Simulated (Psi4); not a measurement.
Psi4 1.11, HF/def2-svp, scf_type pk: C#C[Si@H](C#C[SiH3])C=O, 14 atoms. The geometry is a generated start, not checked to be a minimum at this level.

```yaml
task: energy
method: scf
basis: def2-svp
memory: 7 GB
e_convergence: 1e-08
d_convergence: 1e-07
guess: auto, which took SAD (default)
diis_max_vecs: 10 (default)
scf_initial_accelerator: adiis (default)
basis_functions: 150
```

```xyz
14

C     -2.7542    -1.9923     1.2453
C     -2.2239    -1.1757     0.5417
Si    -1.3856     0.1054    -0.5623
C      0.4908     0.0339    -0.3545
C      1.6844    -0.0174    -0.2164
Si     3.5389    -0.0997     0.0192
C     -2.0770     1.8394    -0.3389
O     -2.0656     2.3731     0.7623
H     -3.2213    -2.7142     1.8757
H     -1.6646    -0.3045    -1.9674
H      3.8799    -0.1996     1.4608
H      4.0939    -1.2854    -0.6823
H      4.1826     1.1165    -0.5398
H     -2.4783     2.3204    -1.2435
```

The reference run uses exact four-centre integrals (scf_type = pk). Single runs; times are not shown.

Settings tried, all else as in the reference:
- scf_type = direct, screening = csam (default), ints_tolerance = 1e-07
- scf_type = direct, screening = csam (default), ints_tolerance = 1e-05
- scf_type = direct, screening = density, ints_tolerance = 1e-09
- scf_type = direct, screening = csam (default), ints_tolerance = 1e-09
- scf_type = direct, screening = density, ints_tolerance = 1e-07

### Question
Which settings reproduce the reference to 1.0 meV/atom in energy?

### Answer
Within it: scf_type = direct, screening = csam (default), ints_tolerance = 1e-09; scf_type = direct, screening = density, ints_tolerance = 1e-09; scf_type = direct, screening = density, ints_tolerance = 1e-07; scf_type = direct, screening = csam (default), ints_tolerance = 1e-07. Outside: scf_type = direct, screening = csam (default), ints_tolerance = 1e-05.

```
setting                                                                energy against the reference
---------------------------------------------------------------------  ----------------------------
scf_type = direct, screening = csam (default), ints_tolerance = 1e-09          under 0.001 meV/atom
scf_type = direct, screening = density, ints_tolerance = 1e-09                 under 0.001 meV/atom
scf_type = direct, screening = density, ints_tolerance = 1e-07                 under 0.001 meV/atom
scf_type = direct, screening = csam (default), ints_tolerance = 1e-07              −0.0049 meV/atom
scf_type = direct, screening = csam (default), ints_tolerance = 1e-05                 −1.4 meV/atom
```

Total energies are compared; such shifts often cancel in part in energy differences. Also tried and not ranked: scf_type = direct, screening = density, ints_tolerance = 1e-05 (ended without SCF convergence in 100 iterations). The tolerance is a choice made for this comparison.
